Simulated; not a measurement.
## Phonon-limited transport in In (I4/mmm)

Data:

```
CELL_PARAMETERS angstrom
     -1.68927     1.68927     2.24052
      1.68927    -1.68927     2.24052
      1.68927     1.68927    -2.24052
ATOMIC_POSITIONS crystal
  In 0.00000 0.00000 0.00000
```

The numbers are results of PBEsol, DFPT electron-phonon coupling, linearised Boltzmann equation (plane waves, PAW, scalar-relativistic), not measurements. Cell: relaxed with this functional, without spin-orbit coupling. It is an fcc lattice compressed along c, whereas real indium is fcc stretched along c, so the values belong to a hypothetical distortion and not to indium's own structure.

```yaml
resistivity at 300 K: 8.4 μΩ·cm
resistivity at 77 K: 1.96 μΩ·cm
electron mean free path at 300 K (weighted by the current that each state carries): 9.1 nm
resistivity times mean free path for one path shared by all states (from the Fermi surface's area): 7.1 (x), 7.1 (y), 7.4 (z) ×10⁻¹⁶ Ω·m²
electron-phonon coupling λ: 0.95
transport coupling λ_tr: 0.79 (x), 0.79 (y), 0.76 (z)
logarithmic_mean_phonon_energy: 5.7 meV
density of states at the Fermi level: 0.22 states/(eV·spin·cell)
Hall coefficient at 300 K: -3.2 ×10⁻¹¹ m³/C
Tc for μ* = 0.10 (anisotropic Eliashberg): 4.3 K
Tc for μ* = 0.13 (anisotropic Eliashberg): 3.5 K
```

A metal at this level (no band gap). Only scattering by harmonic phonons is included (no impurities, grain boundaries, electron-electron scattering or thermal expansion). Spin-orbit coupling is left out. Phonons are Fourier-interpolated between the q points, because the finer interpolation through the phonon self-energy met a mode of imaginary frequency. This distortion may thus be dynamically unstable, and its soft modes are uncertain. In tests on eleven metals of one or two atoms, plain Fourier interpolation moved the resistivity by up to 6 %, λ by up to 7 % and the logarithmic mean phonon energy by up to 14 %. The run warned that the eigensolver left some states short of its tolerance. Halving the electron mesh (24x24x24) moves the resistivity by up to 9 % at 300 K, the mean free path by up to 2 %, the coupling by up to 2 %, Tc by up to 2 %. Smearing 0.20 eV; phonons on a 6x6x6 q mesh, which this run doesn't test and which matters most at low temperature. Tc comes from the anisotropic Migdal-Eliashberg equations with μ*, a chosen number, referred to 7.4 meV.
